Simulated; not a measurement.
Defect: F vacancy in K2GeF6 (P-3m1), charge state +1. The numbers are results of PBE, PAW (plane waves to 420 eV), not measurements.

72-site cell at the relaxed PBE lattice, the Γ point alone, smearing 0.01 eV, spin-restricted, no finite-size correction. Energies are static. The charge state is imposed; whether it is stable for some Fermi level was not computed. Forms of the defect that were not tried may lie lower.

Barriers: single points on a 2×2×2 k-point mesh shifted by half a step along c at the bands' geometries.

The step: one F atom jumps into the vacancy from a nearby F site (strongly reconstructed ends); the atom moves 2.93 Å along (0.13, 0.28, 0.54) of the unit cell; at the start one F stands off the lattice site; at the end one F stands off the lattice site; the moving atom starts with neighbours Ge at 1.84 Å and ends with Ge at 1.84 Å.

### Question
Give the migration barrier of this step at the level PBE, PAW.

### Answer
5.4 kcal/mol, the same both ways. At the saddle the moving atom has neighbours Ge at 1.95, Ge at 2.34 Å. The saddle point's order was not checked.
